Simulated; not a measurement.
Starting structure for the (100) surface of cubic SrTiO3 (a phase of room or higher temperature, not the 0 K ground state) in its 1x1 cell (cut with top plane O + Sr, bottom plane O + Sr).

```xyz
12
Lattice="3.9368 0.0000 0.0000 0.0000 3.9368 0.0000 0.0000 0.0000 27.0000" Properties=species:S:1:pos:R:3 pbc="T T T"
O      1.9684     1.9684     9.5632
Sr     0.0000     0.0000     9.5632
O      0.0000     1.9684    11.5316
O      1.9684     0.0000    11.5316
Ti     1.9684     1.9684    11.5316
O      1.9684     1.9684    13.5000
Sr     0.0000     0.0000    13.5000
O      0.0000     1.9684    15.4684
O      1.9684     0.0000    15.4684
Ti     1.9684     1.9684    15.4684
O      1.9684     1.9684    17.4368
Sr     0.0000     0.0000    17.4368
```

Level of theory: PBE (plane waves to 420 eV, PAW).

Set-up: 12 atoms, O7Sr3Ti2, 7.9 Å thick at the start (thin: gaps and levels are the slab's own); mesh 6x6x1; 0.025 eV smearing; dipole correction on; all atoms relaxed; symmetry of the start imposed; no spin, no spin-orbit, no U.

Which atoms move most when this structure relaxes, how far, and what energy is gained?

the energy falls by 0.35 eV. Moves over a fifth of the largest (Å, atoms counted from 1):

| atom | Δx | Δy | Δz |
|---|---|---|---|
| Sr2 | 0.00 | 0.00 | 0.20 |
| Sr12 | 0.00 | 0.00 | -0.20 |
| Ti5 | 0.00 | 0.00 | -0.05 |
| Ti10 | 0.00 | 0.00 | 0.05 |

Path of the relaxation:

| step | E − E_final (eV) | largest force component (eV/Å) |
|---|---|---|
| 1 | 0.347 | 1.424 |
| 2 | 0.047 | 0.865 |
| 3 | 0.020 | 0.585 |
| 4 | 0.001 | 0.095 |
| 5 | 0.000 | 0.017 |
| 6 | 0.000 | 0.017 |
